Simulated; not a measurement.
W, response to strain

The reference is W in the bcc (W type) structure (space group Im-3m, No. 229; a = 3.1688 Å; relaxed with 0.1 eV smearing). Axes: x, y, z lie along the cube axes.

Strains are applied to the cell and any free atomic positions relax; under biaxial strain the out-of-plane vector relaxes too.

Computed with r2SCAN/PAW, scalar-relativistic without spin-orbit coupling.

Candidates:
(a) biaxial strain −2.00 %, plane normal [001], relaxed out of plane
(b) biaxial strain −1.50 %, plane normal [001], relaxed out of plane
(c) biaxial strain −1.00 %, plane normal [001], relaxed out of plane
(d) biaxial strain −0.50 %, plane normal [001], relaxed out of plane
(e) biaxial strain −2.50 %, plane normal [001], relaxed out of plane

Notes on the quantities. in-plane stress: mean in-plane stress (compression positive).

Order them by in-plane stress, lowest first.

(d) biaxial strain −0.50 %, plane normal [001], relaxed out of plane (+3.0 GPa), (c) biaxial strain −1.00 %, plane normal [001], relaxed out of plane (+6.2 GPa), (b) biaxial strain −1.50 %, plane normal [001], relaxed out of plane (+9.4 GPa), (a) biaxial strain −2.00 %, plane normal [001], relaxed out of plane (+12.7 GPa), (e) biaxial strain −2.50 %, plane normal [001], relaxed out of plane (+16.0 GPa)

Stability against distortions was not tested. All final runs are without spin polarisation.
